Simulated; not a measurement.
## Effect of Zn on a Be site, symmetric start on Be

The reference is a 16-atom supercell of Be in the hcp (Mg type) structure (space group P6_3/mmc, No. 194; a = 2.264 Å, c = 3.564 Å) at its relaxed geometry.

It is then changed as follows: a neutral Zn on a Be site, symmetric start, atoms relaxed at fixed cell.

All numbers come from an electronic-structure code, r2SCAN, PAW, cutoff 500 eV, no SOC. k-mesh 9×9×9 (Γ-centred); smearing 0.05 eV (Fermi–Dirac).

| quantity | base | changed | shift |
|---|---|---|---|
| pressure | 0.0 GPa | 7.0 GPa | +7.0 GPa |
| largest displacement of a host atom from its site in the perfect cell | – | 0.05 Å | – |
| mean distance from the defect site to its nearest host atoms | 2.21 Å | 2.25 Å | +0.04 Å |

Final structure:

```xyz
16
Lattice="4.5274 0.0000 -3.5639 -2.2637 3.9209 0.0000 4.5274 0.0000 3.5639" Properties=species:S:1:pos:R:3 pbc="T T T"
Zn     4.5285     1.3075    -0.8910
Be     3.3997     3.2698    -0.8910
Be     6.8334     1.3133    -0.8910
Be     5.6859     3.3008    -0.8910
Be     4.5250     1.3055     2.6729
Be     3.3898     3.2640     2.6729
Be     2.2213     1.3046    -0.8910
Be     1.1086     3.2318    -0.8910
Be     1.1572     0.6382     0.8563
Be    -0.0006     2.6435     0.8563
Be     3.3701     0.6388     0.9229
Be     2.2644     2.6143     0.8894
Be     5.6846     0.6382     0.9257
Be     4.5268     2.6435     0.9257
Be     3.3701     0.6388    -2.7049
Be     2.2644     2.6143    -2.6713
```

In so small a cell the defect repeats every few ångströms: this is an ordered compound, not a dilute defect. The defect started on the symmetric site and kept its symmetry, so it may sit on a saddle. The defect cell is not spin-polarised.
